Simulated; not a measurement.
```xyz
72
Lattice="7.0337 0.0027 0.2215 -3.5136 6.0901 -0.2944 3.4674 -0.9766 26.9285" Properties=species:S:1:pos:R:3 pbc="T T T"
As     3.4272     3.4376     1.8985
As     3.3914    -0.6049     2.1207
As    -0.2394     1.4975     2.1711
As    -1.4518     3.6336     5.2483
As     5.5993    -0.4645     5.5406
As     2.1161     1.5797     5.3911
As     0.7855     3.7439     8.6701
As     7.8225    -0.3286     8.9721
As     4.3329     1.6675     8.7192
As     3.0965     3.7529    12.0594
As     3.0120    -0.1631    12.0492
As     6.5287     1.7951    12.2940
Ga     1.0151    -0.4490     1.4491
Ga     4.6599     1.3121     1.1021
Ga     1.0534     3.3344     1.2196
Ga     3.2837    -0.5062     4.6256
Ga    -0.2264     1.5872     4.6155
Ga     3.2899     3.5876     4.4874
Ga     5.5182    -0.4029     8.0366
Ga     1.9935     1.6847     7.9065
Ga     5.5112     3.7195     7.9606
Ga     7.6628    -0.2358    11.4721
Ga     4.3356     1.8229    11.1770
Ga     0.7664     3.7071    11.2166
Hf     8.5010    -0.5935    15.6260
Hf     6.6257     2.4151    15.2353
Hf     5.1444    -0.6683    15.5850
Hf     3.2272     2.5564    14.6980
O      6.8697     0.3858    14.9438
O      5.1718     3.6296    14.4913
O      1.8623     1.5465    16.0479
O     -0.2163     4.8567    16.0218
O      3.1974     4.2507    15.8802
O      4.6514     1.3539    15.5429
O      2.7683     0.3173    13.8760
O      1.2323     3.5179    14.4031
Hf     3.2111     4.6258    18.5234
Hf     5.0133     1.6081    18.7071
Hf    -0.2751     4.6846    18.0291
Hf     1.5864     1.6324    18.0571
O      5.2820    -0.2841    17.7773
O      3.4754     2.7062    17.9877
O      7.0068     0.8764    19.5781
O      5.2784     3.8354    19.4262
O      1.2831     3.6031    18.7756
O      3.1124     0.5002    18.9798
O      8.2391    -0.5055    17.7502
O      6.5122     2.4274    17.3990
Hf     1.4794     3.8951    21.8365
Hf     3.3240     0.8210    22.0385
Hf     5.1111     3.9093    21.4876
Hf     6.9065     0.8669    21.6266
O     -0.0106     5.0181    20.9823
O      1.8096     1.9391    21.2320
O      5.3856     0.0147    22.8275
O      3.6579     3.0439    22.7992
O      6.6269     2.7878    22.2507
O      8.3741    -0.2788    22.6118
O      3.0828     4.6688    20.6184
O      4.7981     1.6381    20.7858
Hf     7.0554     3.1790    25.5368
Hf     8.4815     0.1503    25.3120
Hf     3.5586     3.0646    24.8503
Hf     5.1666     0.0152    24.9528
O      5.4941     4.2035    24.7479
O      6.8990     1.2549    24.6797
O      0.6250     5.0011    26.1614
O      1.9010     2.2592    25.7286
O      4.8436     1.9620    26.0827
O      3.2332     5.0013    25.3002
O      1.2191     4.0055    23.8470
O      3.2754     0.7351    24.1382
```

The first 24 atoms are the substrate (GaAs-zb), the rest the film (cut from HfO2-t, then relaxed).

Computed with PBE (plane waves to 420 eV, PAW). No spin–orbit coupling; PBE gaps are too small against experiment. Its k-point mesh 4×4×1, Fermi–Dirac width 0.05 eV.

### Question
Describe the bonding at the interfaces and give the slope of the mean potential energy in the substrate.

### Answer
A periodic stack without vacuum, tetragonal HfO2 (1 0 1) on zinc-blende GaAs (1 1 1) (film strained to the substrate, started from cuts of the bulks and a machine-learned relaxation): substrate slab As12Ga12, film Hf16O32 (relaxed away from the tetragonal structure: its inner Hf atoms have seven close O neighbours, not eight), surface cells [[1, 1], [-2, 1]] and [[1, 1], [-2, 0]], film strained by -4.5 and -2.4 %, outermost planes Ga/As and O/O as cut, which need not be the usual terminations and can put a slab off its formula.
- interface area = 42.9 Å²
- period = 26.76 Å
- gaps between the outermost planes at the two interfaces = 1.65 and 1.49 Å
- As–Hf contacts across the interfaces within 1.22 times the sum of covalent radii = 3, mean 3.09 Å
- Ga–Hf contacts across the interfaces within 1.22 times the sum of covalent radii = 3, mean 3.18 Å
- Ga–O contacts across the interfaces within 1.22 times the sum of covalent radii = 2, mean 2.05 Å
- As–O contacts across the interfaces within 1.22 times the sum of covalent radii = 1, mean 1.90 Å
- two interfaces = unlike
- spin-polarised check at this geometry = falls back to no moment
- slope of the mean potential energy in the substrate = +4.3 MV/cm × e
